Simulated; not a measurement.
Consider YN in the rock salt structure (space group Fm-3m, No. 225).

```xyz
2
Lattice="0.0000 2.4478 2.4478 2.4478 0.0000 2.4478 2.4478 2.4478 0.0000" Properties=species:S:1:pos:R:3 pbc="T T T"
Y      0.0000     0.0000     0.0000
N      2.4478     2.4478     2.4478
```

Cartesian axes are those of the cell as printed.

Level of theory: r2SCAN, PAW, cutoff 500 eV, no spin-orbit coupling.

For the base:

```
Item                                 Value
---------------------  -------------------
Valence-band top at Γ  0.00, 0.00, 0.00 eV
```

The change: a pure shear with ε_xy = ε_yx = 0.0171; the atoms relax in the strained cell.

Task: Predict the new energy relative to the base and valence-band top at Γ.

Result: The energy grows by 7.0 meV/atom; the valence-band top at Γ (three highest levels, from the VBM) changes from 0.00, 0.00, 0.00 eV to 0.00, -0.09, -0.15 eV.

The levels and masses belong to the bands next to the band gap. Stability against distortions was not tested.
